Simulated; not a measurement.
## SiNi2 (P6₃/mmc, No. 194; start mp-507; another space group than a measured phase of this formula): properties by level of theory

| level (code) | lattice parameter a (Å) | c axis length (Å) |
|---|---|---|
| LDA | 3.832 | 4.872 |
| PBE | 3.912 | … |
| PBEsol | 3.869 | 4.917 |
| PBE-D3(BJ) | 3.871 | 4.917 |
| PBE-D4 | … | 4.924 |

**Question.** Complete the blanks.

**Answer.** 
- PBE, c axis length (Å): 4.991
- PBE-D4, lattice parameter a (Å): 3.875

Caveats: the relaxation could not lower the start's symmetry, so the cell can be a saddle point above a distorted one (LDA, PBE, PBEsol, PBE-D3(BJ), PBE-D4). The program's density-functional and Hartree–Fock values are scalar-relativistic unless marked +SOC, with PAW data made under PBE.

The crystal itself was run without spin with LDA, PBE, PBEsol, PBE-D3(BJ), PBE-D4.

Computed values are for the static lattice.

A start named mp-… is a Materials Project structure, which can be a computed phase never made.
